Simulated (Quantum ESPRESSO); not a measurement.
# Variants of one calculation on YSc (P-6m2, 2 atoms in the cell)

```
CELL_PARAMETERS angstrom
      3.47370     0.00000     0.00000
     -1.73685     3.00832     0.00000
      0.00000     0.00000     5.33279
ATOMIC_POSITIONS crystal
  Y  0.00000 0.00000 0.00000
  Sc 0.33333 0.66667 0.50000
```

Base run A: Quantum ESPRESSO with LDA (PZ), GBRV 1.5 ultrasoft (LDA) pseudopotentials, self-consistent single point.

Its settings: ecutwfc = 50 Ry; ecutrho = 400 Ry; occupations = smearing; smearing = mp; degauss = 0.0099958 Ry; potentials = {Y: y_lda_v1.4.uspp.F.UPF, Sc: sc_lda_v1.uspp.F.UPF}; K_POINTS = automatic 14 14 8 0 0 0; conv_thr = 1e-10 Ry; mixing_beta = 0.3.

The starting cell comes from a database of computed structures (which also holds hypothetical and non-ambient phases and stackings), without a prior relaxation at this level. Its lattice was rescaled by a random factor within 2.5 % of one.

ΔF is the free energy per atom less that of run A. 

Runs:
- B: lattice scaled by 0.985
- C: conv_thr: 1e-10 Ry → 7.3e-08 Ry
- D: ecutrho: 400 Ry → 150 Ry
- E: K_POINTS: automatic 14 14 8 0 0 0 → automatic 9 9 5 0 0 0
- F: mixing_beta: 0.3 → 0.2; mixing_mode: default → TF
- G: occupations: smearing → tetrahedra_lin; smearing: mp → default; degauss: 0.0099958 Ry → default
- H: conv_thr: 1e-10 Ry → 0.0001 Ry

```
run  ΔF (meV/atom)  pressure (GPa)  k-points
---  -------------  --------------  --------
A             0.00           -2.98       120
B            -15.2           -0.93       120
C             0.00           -2.99       120
D             0.02           -2.98       120
E              2.9           -2.89        36
F             0.00           -2.98       120
G             10.7           -2.87       120
H             0.38           -0.64       120
```

Run E against A: The free energy rises by 2.9 meV/atom and the pressure hardly changes (-2.98 to -2.89 GPa).

Run B against A: The free energy falls by 15.2 meV/atom and the pressure goes from -2.98 to -0.93 GPa.

Run G against A: The free energy goes up by 10.7 meV/atom and the pressure goes from -2.98 to -2.87 GPa.
